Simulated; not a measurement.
Cost and result by functional for the adsorption energy of H on the unreconstructed (100) surface of rock-salt YN (top plane N + Y), one in a 2x2 cell, held by symmetry over the site 'hollow N-N-Y-Y', which need not be the most stable one, in the program (plane waves, PAW). Single points on the PBE structure, on one kind of machine; costs are rough ratios of the slab run's core time (references not counted) to the cheapest single point. r2SCAN's cost holds its higher cutoff (500 against 420 eV). The yardstick is r2SCAN, the highest level run here, not a measurement. Energies are against half an H2 molecule; positive values mean that adsorption costs energy. Spin-polarised. The points keep PBE's geometry and the start's symmetry, so the relaxation of a polaron and the settling of charge on one site are left out.

```json
[
 {"functional": "RPBE", "relative cost": "1", "adsorption energy (eV)": "1.51", "less r2SCAN (eV)": "0.03"},
 {"functional": "r2SCAN", "relative cost": "2", "adsorption energy (eV)": "1.49", "less r2SCAN (eV)": "0.00"},
 {"functional": "PBE (the relaxed run's value)", "relative cost": "–", "adsorption energy (eV)": "1.44", "less r2SCAN (eV)": "-0.05"}
]
```

RPBE's value differs from r2SCAN's by 0.03 eV; PBE's value differs from r2SCAN's by -0.05 eV. Closeness to the yardstick is no proof of accuracy.

The program is a code for electronic structure.
